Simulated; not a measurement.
Consider PtS2 in the CdI2 type structure (space group P-3m1, No. 164; layered).

```xyz
3
Lattice="3.5595 0.0000 0.0000 -1.7797 3.0826 0.0000 0.0000 0.0000 4.3846" Properties=species:S:1:pos:R:3 pbc="T T T"
Pt     0.0000     0.0000     0.0000
S      1.7797     1.0275     1.1889
S      0.0000     2.0551     3.1957
```

The values are results of PBEsol-D3(BJ) (PAW; 420 eV plane waves; spin-orbit coupling left out), not measurements.

For the base:

The pressure is 0.0 GPa and the band gap is zero.

The change: every lattice vector is stretched by 0.60 %; the atoms relax in the strained cell.

Question: Predict the new largest internal atomic displacement, energy relative to the base, pressure and band gap.

Answer: The largest internal atomic displacement amounts to 0.015 Å; the energy rises by 1.7 meV/atom; the pressure (mean of the normal stresses, compression positive) goes from zero to -1.8 GPa; the band gap remains zero.

Whether these cells are dynamically stable was not tested. All final runs are without spin polarisation. At this level the layers are drawn much closer together (c = 4.38 Å) than in real PtS2, which is a semiconductor; the zero gap and the pressure response belong to this collapsed cell.
